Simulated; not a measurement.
## KTaO3, alloy series

Base system: KTaO3 in the cubic perovskite structure (space group Pm-3m, No. 221; a = 3.990 Å).

The other end (x = 1) is KTaS₃ in the cubic perovskite structure (space group Pm-3m, No. 221; a hypothetical phase, not in the database extracts checked): 22.69 Å³/atom, gap zero; this end may not be an ambient phase.

S replaces a fraction x of O; each row is one arrangement (x, atoms in the cell, starting space group or random), fully relaxed.

Method: plane-wave PAW DFT at the r2SCAN level (unnamed code 500 eV), scalar-relativistic without spin-orbit coupling.

Notes on the quantities. mixing energy: to 0.01 eV only: unlike meshes or grids; against an end that may be hypothetical; deviation of the volume from the linear: Vegard-type) interpolation.

| change | band gap | mixing energy | deviation of the volume from the linear |
|---|---|---|---|
| base | 2.63 eV | – | – |
| x(S) = 0.167, 10 atoms, P4/mmm | 1.50 eV | +0.06 eV/atom | -0.5 % |
| x(S) = 0.333, 10 atoms, P4/mmm | zero | +0.34 eV/atom | +0.8 % |
| x(S) = 0.333, 10 atoms, Pmma | zero | +0.08 eV/atom | -2.2 % |
| x(S) = 0.5, 10 atoms, Cmmm | zero | +0.06 eV/atom | -2.0 % |
| x(S) = 0.667, 10 atoms, Amm2 | 1.01 eV | +0.07 eV/atom | +11.1 % |
| x(S) = 0.667, 10 atoms, P4/mmm | zero | +0.33 eV/atom | +1.1 % |
| x(S) = 0.833, 10 atoms, Cmmm | zero | +0.01 eV/atom | -1.1 % |

Each cell is one ordered arrangement of few atoms, which overstates ordering effects compared with a random alloy. With Ta present, leaving out spin-orbit coupling can change the band edges. Whether these cells are dynamically stable was not tested. No Hubbard U is applied, and correlation can decide whether such a compound is a metal. All final runs are without spin polarisation. Under x(S) = 0.5, 10 atoms, Cmmm and x(S) = 0.667, 10 atoms, Amm2 the cell changed shape so far that it is another structure. Gaps under 0.05 eV, about the width of the smearing, are given as zero. The zero or small gap of KTaSO2, K2Ta2S3O3 and K2Ta2S5O can change with the level of theory.
